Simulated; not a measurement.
Response to strain in AlB2

Start from AlB2 (space group P6/mmm, No. 191; a = 3.0074 Å, c = 3.2915 Å; relaxed with 0.1 eV smearing). Axes: x lies along a and z along c of the hexagonal cell.

Strains are applied to the cell and any free atomic positions relax; under biaxial strain the out-of-plane vector relaxes too; under stress the whole cell relaxes.

The values are results of PBE, no SOC, not measurements.

Notes on the quantities. pressure: mean of the normal stresses, compression positive.

```tsv
change	pressure	shortest interatomic distance	space group
base	0.0 GPa	1.736 Å	P6/mmm (No. 191)
biaxial strain +1.49 %, plane normal [001], relaxed out of plane	-6.1 GPa	1.762 Å	P6/mmm (No. 191)
biaxial strain +3.77 %, plane normal [001], relaxed out of plane	-14.0 GPa	1.802 Å	P6/mmm (No. 191)
biaxial strain +4.02 %, plane normal [001], relaxed out of plane	-14.7 GPa	1.806 Å	P6/mmm (No. 191)
isotropic strain +4.33 %	(withheld)	1.811 Å	P6/mmm (No. 191)
uniaxial strain ε_yy = −3.38 %	8.2 GPa	1.686 Å	Cmmm (No. 65)
uniaxial stress, 2 GPa tension along z	–	1.736 Å	P6/mmm (No. 191)
```

Q: What belongs in the blanks?

A: 
- isotropic strain +4.33 %, pressure: -18.9 GPa

Stability under load was not tested beyond the relaxation. The final runs are not spin-polarised. An odd electron count without spin: AlB2.
